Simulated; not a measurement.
BAs under load (space group R3m), PBE with spin-orbit coupling, rigid bands run with an electronic-structure code. Condition of this run: uniaxial stress along [111] of -9.6 GPa (compression positive) (the target of the relaxation). Band gap 1.01 eV, N_c = 4.53e19 cm⁻³ and N_v = 5.39e18 cm⁻³ at 300 K, direction-averaged conductivity masses of 0.328 mₑ (electrons) and 0.330 mₑ (holes). Take k_BT = 0.02585 eV.

### Question
A film of it is 3 nm thick. Estimate the confinement energies in an infinite well.

### Answer
ħ²π²/(2m t²) = 0.376 eV·nm²/(m/mₑ × t²) gives 127 meV for electrons and 127 meV for holes, so the gap would widen to about 1.26 eV. Finite barriers and nonparabolic bands lower this, and with several valleys or bands the heaviest mass along the normal sets the lowest level, not this average.

### Question
What thermal injection velocity √(2k_BT/πm) limits a ballistic channel?

### Answer
9.39e6 cm/s for electrons and 9.37e6 cm/s for holes, a ratio of √(m_h/m_e) = 1.00, for dilute carriers and the direction-averaged masses. Under this stress the masses along [111] and across it differ, more so for holes, so the velocities and their ratio in a real channel depend on its direction.

### Question
What built-in voltage has an abrupt junction with N_A = 1e16 and N_D = 1e18 cm⁻³, all dopants ionised?

### Answer
V_bi = E_g/e − (k_BT/e) ln(N_c N_v/(N_A N_D)) = 1.01 − 0.02585 × 10.10 = 0.75 V, for the computed gap.

Rigid bands with the computed gap; masses take one relaxation time for all states. Geometry: cell and atoms relaxed with PBEsol.
